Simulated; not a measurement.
H on the 1x1 (111) surface of fcc Ag, one in a 2x2 cell, started at the site 'bridge Ag-Ag (span 2.9 Å)'

The numbers are results of PBE (plane waves to 420 eV, PAW), not measurements.

Slab: 17 atoms, 7.1 Å thick at the start under the adsorbate (thin: gaps and levels are the slab's own); k 6x6x1, smearing 0.1 eV, dipole-corrected; 8 atoms held, the rest relaxed; start symmetry kept, larger cells not searched; no spin, no spin-orbit, no U, no dispersion correction. At the end it is bonded to 3 Ag. In PBE it is, or lies within 0.03 eV of, the lowest of the starts that converged.

* **adsorption energy against ½ H2(g)**: 0.25 eV
* **work function of the top face**: 4.52 eV
* **change of the work function**: 0.077 eV
* **change of the step from the bottom to the top vacuum level, against the clean slab**: 0.083 eV
* **energy released by relaxation**: 0.14 eV
* **height of the binding atom over the mean of the host atoms within 0.3 Å of the top one**: 0.900 Å
* **nearest host atoms of the binding atom**: Ag at 1.92 Å, Ag at 1.92 Å, Ag at 1.92 Å
* **largest move of a host atom**: 0.08 Å
* **note**: in the relaxation the adsorbate left its starting site by 0.8 Å
* **cost**: about 16 core-minutes (a rough figure)

A negative adsorption energy means that the adsorbate is more stable on the surface than in its reference.
